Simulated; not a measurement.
GaP under load (space group I-4m2), PBE with spin-orbit coupling, rigid bands. Condition of this run: uniaxial stress along [001] of 7 GPa (compression positive) (the target of the relaxation). Band gap 0.43 eV, N_c = 1.11e19 cm⁻³ and N_v = 3.53e18 cm⁻³ at 300 K, conductivity masses along y (a = (0.00, 2.80, 2.48) Å; b = (2.80, 0.00, 2.48) Å; c = (2.80, 2.80, 0.00) Å) of 0.239 mₑ (electrons) and 0.391 mₑ (holes). Take k_BT = 0.02585 eV.

What thermal injection velocity √(2k_BT/πm) limits a ballistic channel along the direction named?

1.10e7 cm/s for electrons and 8.60e6 cm/s for holes, a ratio of √(m_h/m_e) = 1.28, for dilute carriers.

What built-in voltage has an abrupt junction with N_A = 1e17 and N_D = 1e17 cm⁻³, all dopants ionised?

V_bi = E_g/e − (k_BT/e) ln(N_c N_v/(N_A N_D)) = 0.43 − 0.02585 × 8.27 = 0.22 V, for the computed gap.

Find the intrinsic carrier density and the intrinsic Fermi level.

n_i = √(N_c N_v) exp(−E_g/2k_BT) = 6.26e18 × exp(−8.32) = 1.5e15 cm⁻³. The level lies (k_BT/2) ln(N_v/N_c) = -15 meV from mid-gap (positive towards the conduction band). Each 0.1 eV added to the gap lowers n_i by a factor of 6.9.

Rigid bands with the computed gap; masses take one relaxation time for all states. Geometry: cell and atoms relaxed with PBEsol.
